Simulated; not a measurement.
# (Zr,Sn)O2: SnZrO4

A 24-atom cell of (Zr,Sn)O2 started in the polar orthorhombic (Pca2_1) structure, site fractions Zr 0.500, Sn 0.500, short-range order -0.25 among the nearest mixed sites of the first mixed sublattice (0 is random, a negative value favours unlike neighbours), space group P1 at the end.

Levels used, each named beside its values: PBE (plane waves to 420 eV, PAW); PBE with spin-orbit coupling (plane waves to 420 eV, PAW). Geometries and values that name no level are of the first. Values not marked SOC have no spin–orbit coupling. Its k-point mesh 4×2×4, Fermi–Dirac width 0.01 eV.

* **volume per atom**: 12.54 Å³
* **O–Sn bonds (within 1.22 times the sum of covalent radii)**: 2.101 Å on average, from 2.035 to 2.163 (24)
* **O–Zr bonds (within 1.22 times the sum of covalent radii)**: 2.123 Å on average, from 2.038 to 2.240 (24)
* **check of the structure type**: not passed: over a tenth of the atoms count other neighbours than the ideal type within 1.2 times their shortest bond (scaled by covalent radii), so no mixing enthalpy is given
* **PBE gap over the mesh and listed points off it**: 2.86 eV
* **PBE+SOC gap over the mesh and listed points off it**: 2.86 eV

```
CELL_PARAMETERS angstrom
      5.79876     0.00170     0.00156
     -0.00606     9.84305    -0.06472
      0.00099    -0.03878     5.27494
ATOMIC_POSITIONS crystal
  Sn 0.57557 0.37651 0.30038
  Zr 0.56895 0.87511 0.28997
  Zr 0.93348 0.37618 0.80047
  Zr 0.92981 0.87356 0.78931
  Sn 0.42581 0.12732 0.79294
  Sn 0.42052 0.62366 0.79639
  Zr 0.06597 0.12518 0.29363
  Sn 0.07994 0.62451 0.29681
  O  0.85090 0.48981 0.12789
  O  0.86052 0.98386 0.12042
  O  0.64062 0.48871 0.62887
  O  0.65013 0.99106 0.61954
  O  0.15081 0.01224 0.61506
  O  0.13956 0.51430 0.62317
  O  0.36244 0.01342 0.11585
  O  0.34742 0.50591 0.11878
  O  0.35465 0.24155 0.47065
  O  0.35697 0.73770 0.47034
  O  0.14385 0.23584 0.96831
  O  0.14517 0.73687 0.97189
  O  0.64735 0.26078 0.97354
  O  0.64237 0.76104 0.96009
  O  0.85465 0.26520 0.47061
  O  0.85819 0.76223 0.46050
```
